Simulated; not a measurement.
Start of a relaxation of (Ti,Zr)O2 alloy cell TiZr3O8 (rutile start), prepared with a machine-learned potential:

```
CELL_PARAMETERS angstrom
      4.86765     4.86765     0.00000
     -4.86276     4.86276     0.00000
      0.00000     0.00000     6.41284
ATOMIC_POSITIONS crystal
  Ti 0.00000 0.00000 0.00706
  Zr 0.00000 0.00000 0.49978
  Zr 0.50000 0.50000 0.00182
  Zr 0.50000 0.50000 0.49559
  Ti 0.50000 0.00000 0.25019
  Zr 0.50000 0.00000 0.75587
  Zr 0.00000 0.50000 0.24650
  Zr 0.00000 0.50000 0.75297
  O  0.30156 0.00000 0.01429
  O  0.30968 0.00000 0.48605
  O  0.80203 0.50000 0.99991
  O  0.80509 0.50000 0.49928
  O  0.50000 0.29228 0.24950
  O  0.50000 0.30408 0.74848
  O  0.00000 0.80961 0.23384
  O  0.00000 0.81122 0.76377
  O  0.50000 0.70772 0.24950
  O  0.50000 0.69592 0.74848
  O  0.00000 0.19039 0.23384
  O  0.00000 0.18878 0.76377
  O  0.69844 0.00000 0.01429
  O  0.69032 0.00000 0.48605
  O  0.19797 0.50000 0.99991
  O  0.19491 0.50000 0.49928
```

Level of theory: PBE (plane waves to 420 eV, PAW). Spin–orbit coupling is left out; the runs are not spin-polarised. Its k-point mesh 4×4×4, Fermi–Dirac width 0.01 eV.

Held fixed: nothing of the cell; free forces relaxed under 0.03 eV/Å.

What does it relax into, and how much energy is released?

The energy falls by 0.085 eV, and the end has space group Pmm2, which the start had and the run cannot lower.

```
CELL_PARAMETERS angstrom
      4.85067     4.85067     0.00000
     -4.83433     4.83433     0.00000
      0.00000     0.00000     6.39702
ATOMIC_POSITIONS crystal
  Ti 0.00000 0.00000 0.00845
  Zr 0.00000 0.00000 0.50260
  Zr 0.50000 0.50000 0.00232
  Zr 0.50000 0.50000 0.49701
  Ti 0.50000 0.00000 0.23155
  Zr 0.50000 0.00000 0.73774
  Zr 0.00000 0.50000 0.24834
  Zr 0.00000 0.50000 0.75354
  O  0.30577 0.00000 0.01591
  O  0.30689 0.00000 0.48858
  O  0.80414 0.50000 0.00085
  O  0.80653 0.50000 0.50092
  O  0.50000 0.29675 0.25073
  O  0.50000 0.30449 0.74991
  O  0.00000 0.81069 0.23542
  O  0.00000 0.81190 0.76691
  O  0.50000 0.70325 0.25073
  O  0.50000 0.69551 0.74991
  O  0.00000 0.18931 0.23542
  O  0.00000 0.18810 0.76691
  O  0.69423 0.00000 0.01591
  O  0.69311 0.00000 0.48858
  O  0.19586 0.50000 0.00085
  O  0.19347 0.50000 0.50092
```
